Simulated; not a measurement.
```
CELL_PARAMETERS angstrom
      4.02460     0.00000     0.00000
      0.00000     4.02460     0.00000
      0.00000     0.00000    46.85954
ATOMIC_POSITIONS crystal
  Pb 0.00000 0.00000 0.99567
  O  0.50000 0.50000 0.00821
  Zr 0.50000 0.50000 0.05000
  O  0.50000 0.00000 0.06051
  O  0.00000 0.50000 0.06051
  Pb 0.00000 0.00000 0.09383
  O  0.50000 0.50000 0.10645
  Zr 0.50000 0.50000 0.14821
  O  0.50000 0.00000 0.15873
  O  0.00000 0.50000 0.15873
  Pb 0.00000 0.00000 0.19205
  O  0.50000 0.50000 0.20468
  Zr 0.50000 0.50000 0.24645
  O  0.50000 0.00000 0.25696
  O  0.00000 0.50000 0.25696
  Pb 0.00000 0.00000 0.29028
  O  0.50000 0.50000 0.30292
  Zr 0.50000 0.50000 0.34468
  O  0.50000 0.00000 0.35520
  O  0.00000 0.50000 0.35520
  Pb 0.00000 0.00000 0.38852
  O  0.50000 0.50000 0.40116
  Zr 0.50000 0.50000 0.44292
  O  0.50000 0.00000 0.45344
  O  0.00000 0.50000 0.45344
  Pb 0.00000 0.00000 0.48676
  O  0.50000 0.50000 0.49939
  Zr 0.50000 0.50000 0.54115
  O  0.50000 0.00000 0.55168
  O  0.00000 0.50000 0.55168
  Pb 0.00000 0.00000 0.58500
  O  0.50000 0.50000 0.59764
  Zr 0.50000 0.50000 0.63940
  O  0.50000 0.00000 0.64997
  O  0.00000 0.50000 0.64997
  Pb 0.00000 0.00000 0.68336
  O  0.50000 0.50000 0.69572
  Zr 0.50000 0.50000 0.73729
  O  0.50000 0.00000 0.74937
  O  0.00000 0.50000 0.74937
  Ba 0.00000 0.00000 0.78720
  O  0.50000 0.50000 0.80404
  Hf 0.50000 0.50000 0.84509
  O  0.50000 0.00000 0.85634
  O  0.00000 0.50000 0.85634
  Ba 0.00000 0.00000 0.89420
  O  0.50000 0.50000 0.91136
  Hf 0.50000 0.50000 0.95264
  O  0.50000 0.00000 0.96231
  O  0.00000 0.50000 0.96231
```

Levels used, each named beside its values: PBE (plane waves to 420 eV, PAW); HSE06 (plane waves to 420 eV, PAW). Geometries and values that name no level are of the first. No spin–orbit coupling; with elements this heavy it can move edges by tenths of an eV. Its k-point mesh 6×6×1, Fermi–Dirac width 0.01 eV. HSE06 ran on meshes of its own (4×4×1); its edges and gaps are taken over the mesh and over extra points off it, mostly where PBE has its edges.

**Question.** This cell holds two materials in layers. Name them, and give its gap.

**Answer.** A (001) superlattice of 8 unit cells of PbZrO3 and 2 of BaHfO3 (both in the cubic perovskite type), in-plane lattice that of KTaO3; the cell holds Pb8O30Zr8Ba2Hf2 (PbZrO3 held in this type, which need not be the stable form; untilted, as the cell's symmetry holds it, where a distortion can lie lower; ending in P4mm with a mean c/a of 1.16, so no longer cubic but polar along the normal, and stretched far more than the non-polar bulk cells whose strains follow).
- strain of non-polar bulk PbZrO3 held on this lattice, in plane and along the normal = -3.86 %, then +2.66 %
- strain of non-polar bulk BaHfO3 held on this lattice, in plane and along the normal = -4.32 %, then +2.53 %
- PBE gap of the superlattice over the mesh and listed points off it = 1.76 eV
- HSE06 gap of the superlattice over the mesh and listed points off it = 2.76 eV
